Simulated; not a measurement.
Consider a 32-atom cell of (Al,In)As started in the zinc blende structure, site fractions Al 0.750, In 0.250, short-range order -0.06 among the nearest mixed sites (0 is random, a negative value favours unlike neighbours), space group P1 at the end. Its start:…

```xyz
32
Lattice="-5.8451 5.8457 5.8460 5.8452 -5.8451 5.8456 5.8453 5.8453 -5.8455" Properties=species:S:1:pos:R:3 pbc="T T T"
Al     5.8259     2.8996    -2.9807
Al     5.8879     0.0057    -0.0434
In     5.8680    -2.9429     2.8968
Al     2.9753     5.8585    -2.9392
Al     0.0048    -0.0851    -0.0009
In     2.9622     2.9260     0.0006
In     2.9338     0.0243     2.9408
Al     5.8562     2.9430     2.9430
In     2.9193    -2.9256     5.8891
Al    -0.0065     5.8875     0.0472
Al    -0.0170     2.9461     2.9835
Al     2.8700     5.8280     2.9063
Al    -0.0434     0.0414     5.8475
Al     2.9293     2.9598     5.8424
Al    -2.9270     5.8284     2.9419
Al    -2.9627     2.8836     5.8046
As     1.2756    -1.4755     4.3855
As     7.2112     1.3706     1.5601
As     1.4630     4.5686    -1.4586
As    -1.4682     1.4696     4.3832
As     1.2698     1.4766     1.4542
As     4.4771     4.4695     1.5606
As     4.4732     1.5657     4.4789
As    -4.3712     4.3795     4.3809
As    -1.3717     4.4699     1.5487
As     1.4809     7.3192     1.4655
As     1.4745     4.3708     4.3862
As     4.3743    -4.5631     4.3855
As     1.5731     1.3702     7.2072
As     4.3706     4.3747    -4.3803
As     4.4677     1.3744    -1.5512
As     4.3691    -1.4679     1.2677
```

The mixing enthalpy is taken against the end members in the zinc blende type, relaxed in the same cell and mesh.

All values below come from PBE (plane waves to 420 eV, PAW). No spin–orbit coupling; PBE gaps are too small against experiment. Its k-point mesh 3×3×3, Fermi–Dirac width 0.01 eV.

| end member | weight | volume per atom (Å³) | PBE gap (eV) |
|---|---|---|---|
| AlAs | 0.750 | 23.52 | 1.51 |
| InAs | 0.250 | 29.65 | 0.00 |

Problem. Predict the alloy's volume, bond lengths, mixing enthalpy and gap.

Solution. 
```
Quantity                                                                                           Value
----------------------------------------------------------  --------------------------------------------
volume per atom                                                                                 24.83 Å³
Al–As bonds                                                 2.490 Å on average, from 2.461 to 2.515 (48)
As–In bonds                                                 2.646 Å on average, from 2.632 to 2.667 (16)
mixing enthalpy per site of the mixed sublattice                                                  19 meV
departure of the mean lattice parameter from Vegard's line                                        -0.2 %
PBE gap over the mesh and listed points off it                                                   1.08 eV
```
